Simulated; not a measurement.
H on the P site (H_P) in zinc-blende AlP (start: the P site; 64-site cell, 2×2×2 shifted sampling). Computed with PBE, PAW (plane waves to 420 eV). Total energies of the localised charge states, counted from that of charge +2, and their image corrections (point charge with alignment); the host's valence-band maximum lies at 4.794 eV on the cells' energy zero and its gap is 1.63 eV.

```
charge         moment (μB)  E − E(first) (eV)  correction (eV)
------  ------------------  -----------------  ---------------
+2      not spin-polarised              0.000            0.318
+1                     1.0              6.114            0.007
0       not spin-polarised             11.443            0.000
```

Q: Derive the transition levels above the valence-band maximum and say which of them are thermodynamic.

A: A level is the Fermi energy at which two charges have equal formation energy: ε(q/q′) = [E(q′) + corr(q′) − E(q) − corr(q)] / (q − q′) − E_VBM.
ε(+2/+1) = [(6.114 + 0.007) − (0.000 + 0.318)] / 1 − 4.794 = 1.01 eV
ε(+1/0) = [(11.443 + 0.000) − (6.114 + 0.007)] / 1 − 4.794 = 0.53 eV
Charge +1 lies above the lower envelope where its neighbours cross, so the level that counts is ε(+2/0) = [(11.443 + 0.000) − (0.000 + 0.318)] / 2 − 4.794 = 0.77 eV.
Thermodynamic levels at least 0.1 eV inside the gap: (+2/0) at 0.77 eV. They hold to tenths of an eV in this cell. Only the charges listed were compared. At charge −1 the carrier sat in host band states, shallow at most. The geometries come from one start. Flagged in the runs: a strain field that reaches the edge of the cell.
